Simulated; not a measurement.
Structure of amorphous Ga$_{28}$O$_{42}$ (periodic cell):

```
CELL_PARAMETERS angstrom
     10.16557     0.41075    -0.01820
      0.41075     9.64869     0.00478
     -0.01820     0.00478     9.44953
ATOMIC_POSITIONS crystal
  Ga 0.18441 0.65899 0.54369
  Ga 0.50253 0.75898 0.58973
  Ga 0.46917 0.71518 0.89186
  Ga 0.91983 0.26544 0.31226
  Ga 0.20475 0.90462 0.75598
  Ga 0.97292 0.49080 0.59535
  Ga 0.33628 0.18736 0.62825
  Ga 0.01053 0.56016 0.24446
  Ga 0.61206 0.26746 0.21445
  Ga 0.88127 0.97295 0.93641
  Ga 0.77354 0.31143 0.90049
  Ga 0.48255 0.52578 0.39509
  Ga 0.91253 0.84165 0.61512
  Ga 0.59327 0.94797 0.08047
  Ga 0.74021 0.72900 0.35309
  Ga 0.47313 0.07622 0.39677
  Ga 0.18087 0.28642 0.11834
  Ga 0.17272 0.05292 0.32885
  Ga 0.73657 0.55733 0.05485
  Ga 0.83905 0.23198 0.60695
  Ga 0.85270 0.98255 0.28926
  Ga 0.07522 0.21190 0.82912
  Ga 0.29558 0.55426 0.11623
  Ga 0.39270 0.81354 0.24753
  Ga 0.11159 0.85258 0.09962
  Ga 0.65804 0.04467 0.71369
  Ga 0.73557 0.68832 0.77515
  Ga 0.25823 0.46095 0.80553
  O  0.77887 0.16900 0.25149
  O  0.30316 0.38627 0.19641
  O  0.12221 0.64993 0.12374
  O  0.16913 0.33887 0.92616
  O  0.34152 0.58187 0.92946
  O  0.01428 0.37092 0.19330
  O  0.64556 0.85720 0.66556
  O  0.20487 0.09996 0.73049
  O  0.54508 0.34728 0.37600
  O  0.43013 0.62385 0.22220
  O  0.69241 0.88803 0.23951
  O  0.56373 0.62342 0.73927
  O  0.36123 0.35833 0.68534
  O  0.20908 0.86334 0.27111
  O  0.51597 0.10918 0.20471
  O  0.36177 0.63710 0.50892
  O  0.93461 0.91645 0.12115
  O  0.37539 0.82859 0.74748
  O  0.98410 0.31434 0.68839
  O  0.10600 0.91317 0.91678
  O  0.29320 0.14343 0.43543
  O  0.99724 0.09175 0.37774
  O  0.87858 0.83051 0.41631
  O  0.92119 0.16545 0.92291
  O  0.45527 0.88629 0.41139
  O  0.06795 0.56147 0.43047
  O  0.64962 0.71756 0.97861
  O  0.17635 0.10375 0.14099
  O  0.85709 0.36746 0.46678
  O  0.82634 0.60013 0.22133
  O  0.43349 0.86294 0.05792
  O  0.50987 0.10657 0.59103
  O  0.83117 0.04086 0.61861
  O  0.82258 0.49577 0.89097
  O  0.87454 0.82463 0.81306
  O  0.85382 0.64459 0.61974
  O  0.61224 0.64623 0.44573
  O  0.12733 0.55642 0.69801
  O  0.66706 0.37427 0.06331
  O  0.10734 0.83651 0.60141
  O  0.68506 0.02783 0.93251
  O  0.69696 0.24905 0.73744
```

Methods: PBE, scalar-relativistic without spin-orbit coupling; r2SCAN, scalar-relativistic without spin-orbit coupling; HSE06, scalar-relativistic without spin-orbit coupling; PBE0, scalar-relativistic without spin-orbit coupling. Neutral PBE cell, which sets geometry, pressure and energy: sampling: a 2×2×2 Γ-centred mesh; Fermi-Dirac width 0.02 eV; no spin polarisation. Exact exchange is cut at the faces of this 9 Å cell, which leaves hybrid gaps a finite-size error.

A CHGNet melt-quench gave the starting glass, which DFT then relaxed. O atoms were pushed apart during the dynamics, to hinder bonds among them. The hot cell started wider than the set density and was brought back towards it in steps. It is the lowest in DFT energy of 2 quenches. It is a model cell: composition and starting density were chosen by hand, and all elements were melted together. No dispersion term was used. The quench was far faster than any real one, so the model tends to hold more defects than a real film. A cell of this size samples the disorder only roughly. Volume and shape were free in the relaxation.

Problem. Give the pressure, the energy against reference phases and the spacing of the highest filled and lowest empty levels.

Solution. 
The pressure on a 2×2×2 Γ-centred mesh is 0.04 GPa and the largest force and stress component on that mesh (the relaxation ran on the zone centre alone) comes out as 0.06 eV/Å and 0.1 GPa. The energy relative to beta Ga2O3 (lowest mix at this level among the phases computed, not always the ambient ones) comes out as 134 meV/atom and the level gap on a 2×2×2 Γ-centred mesh (PBE) is 1.42 eV. The level gap at the zone centre (PBE) is 1.42 eV, the level gap at the zone centre (r2SCAN) is 1.89 eV and the level gap at the zone centre (HSE06) comes out as 2.99 eV. The level gap at the zone centre (PBE0) is 3.73 eV and the distance between the nearest levels spread over more than a fifth of the atoms or a third of the atoms of their main element (six at least) (PBE, zone centre) comes out as 2.06 eV.

Problem. At PBE and the zone centre, how localised are the states just below and above the Fermi level (participation number: the atoms over which a state spreads)?

Solution. The highest filled state is spread over 3.2 atoms' worth, largest on O40, with weights by element (charge in smoothed Voronoi cells) O 0.95, Ga 0.05. The lowest empty state is spread over 66.1 atoms' worth, largest on Ga16, with weights by element (charge in smoothed Voronoi cells) O 0.55, Ga 0.45.

At PBE the levels at the filled edge of the gap are localised (band-tail or defect states), and the nearest spread-out levels lie 2.1 eV apart at the zone centre.

Neighbours within Ga-Ga 2.68 Å, Ga-O 2.40 Å, O-O 1.58 Å count as bonded. Two cations that share two anions don't count as bonded, nor two that share one unless they lie closer than Ga-Ga 2.61 Å.

Added carriers, by the program with PBE, scalar-relativistic without spin-orbit coupling on the zone centre alone. Charged cells keep the cell fixed and stand in a uniform background, with no image correction, at a width of 0.01 eV; where the count is odd the moment is locked at 1 μB, unless the neutral cell bore moments. Each starts from the undistorted neutral geometry alone. PBE's self-interaction favours spread-out carriers, so it can miss traps that a hybrid finds.

Problem. What happens at PBE when the cell takes an extra electron and the atoms relax?

Solution. Relaxation lowers the charged cell by 0.01 eV. The largest moves are O67 0.03 Å, O42 0.03 Å, O30 0.02 Å, Ga19 0.02 Å. The level that holds the added charge spreads over 65.9 atoms' worth, most on Ga16 (weight 0.02): a carrier spread over the cell. No bond crosses its cut-off with a change of over 0.15 Å (metal-metal contacts aside). Made neutral again at that geometry, the cell lies +0.01 eV from the neutral start.

Problem. What happens at PBE when the cell takes a hole and the atoms relax?

Solution. Relaxation lowers the charged cell by 0.37 eV. The largest moves are Ga27 0.26 Å, O40 0.22 Å, Ga2 0.17 Å, Ga3 0.09 Å. The level that was emptied spreads over 2.9 atoms' worth, most on O35 (weight 0.42): a localised (trapped) carrier, which neighbours of that atom can share. No bond crosses its cut-off with a change of over 0.15 Å (metal-metal contacts aside). Made neutral again at that geometry, the cell lies +0.82 eV from the neutral start (a closed shell was imposed there, with levels 0.23 eV apart, so this is an upper bound).
